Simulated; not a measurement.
Band offset of MgSe/KF (110) on KF by the potential line-up, from a (110) superlattice of 7 layers of MgSe and 7 of KF (both in the rock salt type), in-plane lattice that of KF; the cell holds Mg7Se7K7F7. Offsets are the edge of KF less that of MgSe.

Methods: PBE (plane waves to 420 eV, PAW); HSE06 (plane waves to 420 eV, PAW); HSE06 with spin-orbit coupling (plane waves to 420 eV, PAW). Geometries and values that name no level are of the first. Values not marked SOC have no spin–orbit coupling; PBE gaps are too small against experiment. Its k-point mesh 6×5×1, Fermi–Dirac width 0.01 eV. HSE06 ran on meshes of its own (5×3×1, 5×4×5); its edges and gaps are taken over the mesh and over extra points off it, mostly where PBE has its edges.

```
quantity (eV)                                         MgSe      KF
---------------------------------------------------  -----  ------
valence edge over the bulk's mean potential (HSE06)  2.352  -3.119
conduction edge over the same (HSE06)                4.808   4.825
```

In the superlattice the mean electrostatic potential energy in KF lies +0.049 eV against that in MgSe (PBE).

Task: Work out the offsets.

Result: Valence: -3.119 − (2.352) + (+0.049) = -5.42 eV. Conduction: 4.825 − (4.808) + (+0.049) = +0.07 eV.
